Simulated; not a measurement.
Response to strain in W

The parent structure is W in the bcc (W type) structure (space group Im-3m, No. 229; a = 3.184 Å; relaxed with 0.1 eV smearing). Axes: x, y, z lie along the cube axes.

Strains are applied to the cell and any free atomic positions relax.

Calculations: PBE (PAW, scalar-relativistic without spin-orbit coupling).

Notes on the quantities. pressure: mean of the normal stresses, compression positive; energy relative to the base: free energy F.

```csv
change,pressure,energy relative to the base,volume per atom
base,0.0 GPa,0 meV/atom,16.14 Å³
tensor shear ε_xy = +0.29 %,0.0 GPa,+0.2 meV/atom,16.14 Å³
tensor shear ε_xy = +1.14 %,0.1 GPa,+3.7 meV/atom,16.13 Å³
tensor shear ε_xy = +0.57 %,0.0 GPa,+0.9 meV/atom,16.14 Å³
tensor shear ε_xy = +1.71 %,___,+8.3 meV/atom,16.13 Å³
tensor shear ε_xy = +2.00 %,0.4 GPa,___,16.13 Å³
tensor shear ε_xy = +1.43 %,0.2 GPa,+5.8 meV/atom,16.13 Å³
tensor shear ε_xy = +0.86 %,0.1 GPa,+2.1 meV/atom,16.14 Å³
```

Question: Complete the table.

Answer: 
- tensor shear ε_xy = +1.71 %, pressure: 0.3 GPa
- tensor shear ε_xy = +2.00 %, energy relative to the base: +11 meV/atom

No phonon test of stability was made. The final runs are not spin-polarised.
